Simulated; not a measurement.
```cif
data_RuSi2
_chemical_formula_sum 'Si2 Ru1'
_space_group_name_H-M_alt 'P4/mmm'
_space_group_IT_number 123
_space_group_name_Hall '-P 4 2'
_cell_length_a 2.84692
_cell_length_b 2.84692
_cell_length_c 5.23874
_cell_angle_alpha 90.000
_cell_angle_beta 90.000
_cell_angle_gamma 90.000
loop_
_atom_site_label
_atom_site_type_symbol
_atom_site_symmetry_multiplicity
_atom_site_Wyckoff_symbol
_atom_site_fract_x
_atom_site_fract_y
_atom_site_fract_z
_atom_site_occupancy
Si1 Si 2 h 0.50000 0.50000 0.27914 1
Ru1 Ru 1 a 0.00000 0.00000 0.00000 1
```

RuSi2 (P4/mmm), PBEsol, DFPT electron-phonon coupling, linearised Boltzmann equation (plane waves, PAW, scalar-relativistic): the phonon-limited resistivity at 300 K is 24.6 μΩ·cm (x, the basal plane), 24.6 μΩ·cm (y, the basal plane), 19.7 μΩ·cm (z, c). Third figures are kept for the arithmetic.

Problem. Bound the resistivity of a random, dense polycrystal without boundary scattering, and give the anisotropy.

Solution. Largest over smallest: 1.25. Upper bound, grains in series: (24.6 + 24.6 + 19.7)/3 = 23 μΩ·cm. Lower bound, grains side by side: 3/Σ(1/ρ) = 23 μΩ·cm. The best single-crystal direction lies 13 % under the lower bound.

Problem. The current-weighted mean free path is 10.3 nm along x and 12.0 nm along z. How does ρ₀ℓ differ between these directions?

Solution. x: 24.6 × 10.3 = 25×10⁻¹⁶ Ω·m²; z: 19.7 × 12.0 = 24×10⁻¹⁶ Ω·m², a ratio of 1.07. That is no resolved difference, since halving the electron mesh moves the mean free path by up to 10 %. The size effect in a wire also hangs on the velocities towards its walls, so the isotropic formulas don't carry over to this crystal.

A metal at this level (no band gap). Only scattering by harmonic phonons is included (no impurities, grain boundaries, electron-electron scattering or thermal expansion). Spin-orbit coupling is left out. The squared frequency of the phonon mode least converged on the k mesh is uncertain by about 14 %. Halving the electron mesh (28x28x16) moves the resistivity by up to 5 % at 300 K, the mean free path by up to 10 %. Smearing 0.20 eV; phonons on a 5x5x3 q mesh, which this run doesn't test.

Computed structure with no diffraction record at hand here (it may be known, metastable or hypothetical): RuSi2 (P4/mmm).
